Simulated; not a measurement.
A user runs the unnamed code on BaGaSiH (P3m1, 4 atoms in the cell) and asks whether the run is sound. The aim is a self-consistent single point with DFT, PBEsol, plane waves, default PAW files made with PBE.

Cell that was meant: a = 4.3015 Å, b = 4.3015 Å, c = 5.2703 Å, α = 90.00°, β = 90.00°, γ = 120.00°.

Part of the input:

```yaml
  occupations:
    method: cold
    width: 0.2 eV
  max_iter: 40
  convergence:
    dr2_threshold: 1.0e-22 eV
output:
  forces: true
  eigenvalues: true
```

Output (repeated stretches shortened):

```
   [... lines left out ...]
PAW frozen core: Ga, regenerated for the run's functional, and the local potential with it
Initial density: superposition of atomic densities (neutral atoms: chi_scale 0, normalization atom), corrected by the library's trained network
Initial wavefunctions: pseudopotential atomic-orbital guess
Eigensolver: davidson
Functional: x = pbesol(κ = 0.804, μ = 0.12345679012345678), c = pbesol(β = 0.046)
SCF iter   1: F=—  HF=-10244.808561 eV  |F-HF|=—  |Δ(HF+E_count)|=         —  Δρ=4.70e-3  dr2=2.26e-2  ethr=1.77e-3  ⟨swp⟩=6.6  Hψ=3154  notcnv=0
all-band conjugate gradients solve this SCF's bands
preconditioner: auto → Resta (q_TF=auto, 2.270 Å⁻¹)
SCF iter   2: F=—  HF=-10244.805411 eV  |F-HF|=—  |Δ(HF+E_count)|=   6.62e-3  S|Δr|=   4.89e-3  Δρ=2.29e-3  dr2=5.30e-3  ethr=8.07e-5  ⟨swp⟩=1.6  Hψ=952  notcnv=0
   [... lines left out ...]
SCF iter  32: F=—  HF=-10244.817535 eV  |F-HF|=—  |Δ(HF+E_count)|=  3.64e-12  S|Δr|=    0.00e0  Δρ=1.44e-12  dr2=1.75e-21  ethr=9.19e-19 (applied; sched 1.00e-12)  ⟨swp⟩=1.0  Hψ=576  notcnv=0
SCF iter  33: F=—  HF=-10244.817535 eV  |F-HF|=—  |Δ(HF+E_count)|=  3.64e-12  S|Δr|=    0.00e0  Δρ=3.29e-13  dr2=9.52e-23  ethr=1.00e-12  ⟨swp⟩=1.0  Hψ=1280  notcnv=0
SCF iter  34: F=-10244.817535 eV  HF=-10244.817535 eV  |F-HF|=1.82e-12  |Δ(HF+E_count)|=  3.64e-12  S|Δr|=    0.00e0  Δρ=1.19e-13  dr2=1.20e-23  ethr=1.00e-12  ⟨swp⟩=1.0  Hψ=704  notcnv=0
SCF 1 converged in 34 iterations: F = -10244.817535 eV  dr2 = 1.20e-23
Stability not checked (fill_not_monotonic)
Free energy (F): -10244.817535 eV
F+E_penalty+E_count: -10244.817535 eV  (lagrangian_ev)
Internal energy: -10244.817535 eV  (E = F + TS)
E sigma→0 (E₀):  -10244.817535 eV
Fermi energy:    7.999755 eV
Smearing:        width narrowed from 0.2000 eV (input) to 0.1040 eV after iteration 19, whose occupations did not sum to the number of electrons (Fermi level …
--- Forces (eV/Å), atoms counted from 1 ---
   [... lines left out ...]
  atom   4  Ga     0.00000000     0.00000000     0.01157167
--- Stress (GPa, compression-positive) ---
       -2.573659       0.000000       0.000000
        0.000000      -2.573659       0.000000
        0.000000       0.000000      -2.776103
  P = ⅓ Tr σ = -2.6411 GPa (-26.411 kbar)
  The stress holds the Pulay correction. Without it, at fixed plane waves, as pw.x and ABINIT print it: P = -2.6775 GPa
```

Task: Can these results be used? Check the input.

Result: The results can be used. The input holds a threshold far tighter than needed, beside a limit on iterations, which can do harm: each further decade of the residual costs iterations, and near the noise of double precision and of the grids the loop may never get there. Here it did none. The run converged in 34 iterations, and against the sound input the free energy stays essentially unchanged (within 1 meV/atom), the pressure stays at -2.64 GPa, the largest force stays at 0.018 eV/Å and the gap on the mesh stays at 0.750 eV. It cost iterations: the sound input took 9.

The sound input it was made from differs as follows (other fixes are possible):
```diff
-  max_iter: 40
-  convergence:
-    dr2_threshold: 1.0e-22 eV
```

With that input, the run converged in 9 iterations: free energy E − TS (on the zero of these files) -10244.8175 eV; top of the valence band (on the code's own zero) 7.56 eV; gap on the k-point mesh 0.75 eV; pressure -2.64 GPa; largest force (vector length) 0.018 eV/Å (DFT, PBEsol, plane waves, default PAW files made with PBE).

On the sound input: the starting cell comes from a database of published, mostly measured structures (it also holds non-ambient and calculated ones), without a prior relaxation at this level. The unnamed code's pressure includes its estimate of the finite-basis (Pulay) stress.

Keys are those of the unnamed code.
